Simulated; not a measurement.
## LiNbO3, pressure series

Start from LiNbO3 (space group R3c, No. 161).

```cif
data_Li2Nb2O6
_chemical_formula_sum 'Li2 Nb2 O6'
_space_group_name_H-M_alt 'P 1'
_space_group_IT_number 1
_cell_length_a 5.47951
_cell_length_b 5.47951
_cell_length_c 5.47951
_cell_angle_alpha 55.877
_cell_angle_beta 55.877
_cell_angle_gamma 55.877
loop_
_space_group_symop_operation_xyz
  'x, y, z'
loop_
_atom_site_label
_atom_site_type_symbol
_atom_site_fract_x
_atom_site_fract_y
_atom_site_fract_z
_atom_site_occupancy
Li1 Li 0.70259 0.70259 0.70259 1
Li2 Li 0.20259 0.20259 0.20259 1
Nb1 Nb 0.98497 0.98497 0.98497 1
Nb2 Nb 0.48497 0.48497 0.48497 1
O1 O 0.62340 0.87401 0.26474 1
O2 O 0.87401 0.26474 0.62340 1
O3 O 0.26474 0.62340 0.87401 1
O4 O 0.76474 0.37401 0.12340 1
O5 O 0.37401 0.12340 0.76474 1
O6 O 0.12340 0.76474 0.37401 1
```

Cell and atoms are relaxed at each pressure.

All numbers come from DFT with PBEsol, PAW potentials and a 420 eV plane-wave cutoff, no spin-orbit coupling.

Notes on the quantities. lattice parameter a: of the hexagonal conventional cell, not of the rhombohedral primitive cell listed above; band gap: an upper bound: an edge found on the path is not a true extremum; the base alone; enthalpy: H = E + PV relative to the base's energy.

```tsv
change	lattice parameter a	band gap	enthalpy
base	5.135 Å	3.51 eV	–
pressure 30 GPa	…	3.62 eV	+1.78 eV/atom
pressure 45 GPa	…	3.53 eV	+2.58 eV/atom
pressure 60 GPa	…	3.00 eV	+3.31 eV/atom
```

Q: Some entries are withheld; estimate them.

A: 
- pressure 30 GPa, lattice parameter a: 4.824 Å
- pressure 45 GPa, lattice parameter a: 4.748 Å
- pressure 60 GPa, lattice parameter a: 4.741 Å

Load acts through the strain it causes; cell and atoms are relaxed under it. Stability against distortions was not tested. No other phases were tried under pressure.
